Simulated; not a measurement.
Consider Pd in the fcc (Cu type) structure (space group Fm-3m, No. 225; a = 3.9453 Å; relaxed with 0.1 eV smearing). Axes: x, y, z lie along the cube axes.

The values are results of PBE (plane waves to 420 eV, PAW, scalar-relativistic without spin-orbit coupling), earlier PAW set, not measurements.

Now apply this change: uniaxial strain ε_zz = +1.82 %, all other strain components held at zero, atoms relaxed at fixed cell.

Problem. Predict the stress tensor and what it implies for the stiffness.

Solution. Stress of the strained cell less that of the base (GPa, compression positive):
```
   -2.5     0.0     0.0
    0.0    -2.5     0.0
    0.0     0.0    -3.5
```

Then −Δσ_ii/ε with ε = 0.0182 gives secant stiffness values (nonlinear terms included at this strain): C33 ≈ 191 GPa, C13 ≈ 139 GPa and C23 ≈ 139 GPa.

Whether these cells are dynamically stable was not tested. All final runs are without spin polarisation. Pd lies near a magnetic instability that expansion can trigger; it was not tested.

The program is a first-principles code.
